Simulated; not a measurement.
## (Si)n/(MgS)m (110) superlattices, zinc blende type

Atoms and period relaxed at a fixed in-plane lattice; gaps on the mesh and listed points. Materials are held in the type named, stable or not.

These are PBE (plane waves to 420 eV, PAW) values and carry that method's errors. Spin–orbit coupling is left out; PBE gaps are too small against experiment.

| n/m | in-plane lattice | period (Å) | PBE gap (eV) |
|---|---|---|---|
| 15/3 | MgS | 34.62 | 0.50 |
| 19/1 | MgS | 38.18 | 0.32 |
| 6/4 | Si | 20.02 | 0.89 |
| 7/7 | Si | 28.26 | 0.83 |
| 9/5 | Si | 27.94 | 0.78 |
